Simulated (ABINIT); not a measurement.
Worked example: self-consistent single point of FePt (P4mm, 2 atoms in the cell) in ABINIT.

Method of the run: PBE, norm-conserving pseudopotentials (PseudoDojo nc-sr-05 PBE standard) (plane waves; ABINIT).

The change in words: lattice scaled by 0.98; ecut: 45 Ha → 16 Ha. Reference geometry:
```
FePt
1.0
    2.73360     0.00000     0.00000
    0.00000     2.73360     0.00000
    0.00000     0.00000     3.72855
Fe Pt
1 1
Direct
  0.00000   0.00000   0.01341
  0.50000   0.50000   0.50000
```
Moments meant for the start (each program seeds them in its own way; μB, in the order of the atoms Fe Pt): 3.0 0.0.

Reference input (self-consistent single point, DFT, PBE, plane waves, norm-conserving pseudopotentials (PseudoDojo nc-sr-05 PBE standard)): pseudos = [Fe.upf, Pt.upf]; ecut = 45 Ha; nsppol = 2; occopt = 7; tsmear = 0.1 eV; ngkpt = 4 4 3; nshiftk = 1; shiftk = 0 0 0; potentials = PseudoDojo nc-sr-05 PBE standard; nband = 25; kptopt = 1; nstep = 80. This run's input differs from it in these lines:

```diff
@@ -3,3 +3,3 @@
 pseudos "Fe.upf, Pt.upf"
-acell 5.1657553343 5.1657553343 7.0459383420
+acell 5.0624402276 5.0624402276 6.9050195751
 rprim
@@ -15,3 +15,3 @@
          0.5000000000    0.5000000000    0.5000000000
-ecut 45
+ecut 16
 nsppol 2
```

The program printed (abridged):

```
--- !BeginCycle
solver: {iscf: 7, nstep: 80, nline: 4, wfoptalg: 0, }
tolerances: {tolvrs: 1.00E-12, }
...

     iter   Etot(hartree)     deltaE(h) residm    vres2    magn
 ETOT  1  -251.25996362454    -2.51E+02 2.61E-01 3.10E+03 1.377
 ETOT  2  -244.20938714143     7.05E+00 6.97E-02 2.62E+04 0.072
 ETOT  3  -252.72649397788    -8.52E+00 4.53E-02 1.87E+02 1.418
 ETOT  4  -252.80408552898    -7.76E-02 5.22E-03 1.24E+02 0.857
 ETOT  5  -252.83307091851    -2.90E-02 2.28E-03 3.13E+01 1.136
   [... 71 lines left out ...]
 ETOT 77  -252.84514992139    -8.08E-06 1.26E-07 1.26E+00 0.246
 ETOT 78  -252.84513907429     1.08E-05 6.98E-05 2.12E-01 0.682
 ETOT 79  -252.84509954780     3.95E-05 8.87E-05 1.32E+00 0.201
 ETOT 80  -252.84287901040     2.22E-03 3.00E-05 7.31E+00 0.098

 Cartesian components of stress tensor (hartree/bohr^3)
  sigma(1 1)=  3.70864029E-02  sigma(3 2)=  0.00000000E+00
  sigma(2 2)=  3.70864029E-02  sigma(3 1)=  0.00000000E+00
  sigma(3 3)=  3.70569218E-02  sigma(2 1)=  0.00000000E+00
 scprqt:  WARNING -
  nstep=   80 was not enough SCF cycles to converge;
  potential residual=  7.314E+00 exceeds tolvrs=  1.000E-12

 Integrated electronic and magnetization densities in atomic spheres:
 Radius=ratsph(iatom), smearing ratsm=  0.0000. Diff(up-dn)=approximate z local magnetic moment.
 Atom    Radius    up_density   dn_density  Total(up+dn)  Diff(up-dn)
   [... lines left out ...]
 Total magnetization (from the atomic spheres):            -0.096764
 Total magnetization (exact up - dn):                      -0.097895
 Fermi (or HOMO) energy (eV) =  16.44614   Average Vxc (eV)= -14.51630
   [... lines left out ...]
  37.23365
 prteigrs : prtvol=0 or 1, do not print more k-points.

--- !EnergyTerms
kinetic             :  8.63956780022461E+01
hartree             :  4.40648322765274E+01
xc                  : -4.05421044954583E+01
Ewald energy        : -1.87589134328659E+02
psp_core            :  7.98165662054521E+00
local_psp           : -1.68239908338435E+02
non_local_psp       :  5.08674756620895E+00
internal            : -2.52842232697024E+02
'-kT*entropy'       : -6.46313374580139E-04
total_energy        : -2.52842879010398E+02
total_energy_eV     : -6.88020463701949E+03
band_energy         : -2.23402050654881E+01
...

-Cartesian components of stress tensor (GPa)         [Pressure= -1.0908E+03 GPa]
- sigma(1 1)=  1.09111946E+03  sigma(3 2)=  0.00000000E+00
- sigma(2 2)=  1.09111946E+03  sigma(3 1)=  0.00000000E+00
- sigma(3 3)=  1.09025210E+03  sigma(2 1)=  0.00000000E+00

 Calculation completed.
```

The run ended unconverged after 80 iterations, so its energy, moment and stress are not results for FePt. A cutoff of 16 Ha is far too low for these norm-conserving pseudopotentials, and the huge negative pressure is an artefact of it, not an effect of the compressed lattice. The reference run at 45 Ha converged in 21 iterations, with a moment of 3.34 μB per cell and a pressure of 1.6 GPa.

The starting cell has typed, rounded lattice constants, without a prior relaxation at this level. Its lattice was rescaled by up to half a per cent. One atom was moved a little off its site on purpose. For this run, on top of that: lattice scaled by 0.98.

Cost on one core of a shared machine: roughly 80 s.
